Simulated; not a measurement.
A geometry from early in the relaxation of the (100) surface of rock-salt TaC, S on all C sites of the second plane (bottom of the slab: a bare face, its two planes held).

Host crystal: rock-salt TaC, a metal or without a clear band gap (PBE).

```xyz
12
Lattice="3.1647 0.0000 0.0000 0.0000 3.1647 0.0000 0.0000 0.0000 28.0000" Properties=species:S:1:pos:R:3 pbc="T T T"
C      0.0000     0.0000     8.2315
Ta     1.5824     1.5824     8.2315
C      1.5824     1.5824    10.4693
Ta     0.0000     0.0000    10.4693
C      0.0000     0.0000    12.7004
Ta     1.5824     1.5824    12.7030
C      1.5824     1.5824    14.9746
Ta     0.0000     0.0000    14.8341
S      0.0000     0.0000    17.4348
Ta     1.5824     1.5824    17.3324
C      1.5824     1.5824    19.9378
Ta     0.0000     0.0000    19.7619
```

Model: 12-atom slab, 11.5 Å thick at the start, 12x12x1 mesh, Fermi-Dirac 0.1 eV, dipole correction, one frame; symmetry of the start imposed; no spin, no spin-orbit, no U.

### Question
Which of the free atoms feel forces over three tenths of the largest in PBE run with an electronic-structure code, and what are they? Held atoms (counted from 1): 1, 2, 3, 4.

### Answer


```tsv
atom	Fx (eV/Å)	Fy	Fz
Ta10	0.00	0.00	-1.01
S9	0.00	0.00	0.82
```
